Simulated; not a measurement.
Data:

```
C
1.0
    0.00000     1.79394     1.79394
    1.79394     0.00000     1.79394
    1.79394     1.79394     0.00000
C
2
Direct
  0.00000   0.00000   0.00000
  0.25000   0.25000   0.25000
```

Computed with r2SCAN, finite-displacement electron-phonon coupling, linearised Boltzmann equation (plane waves, PAW, scalar-relativistic). Condition of this run: hydrostatic pressure -10 GPa (the target of the relaxation). Geometry: relaxed with this functional, without spin-orbit coupling, then loaded as said.

### Question
Predict the intrinsic electron mobility at 300 K.

### Answer
1690 cm²/(V·s).

Scattering by harmonic phonons alone: no impurities, screening or carrier-carrier scattering, bands fixed at 0 K. From a coarser fine mesh the values given move by up to 7 %. The mesh was bound by memory.
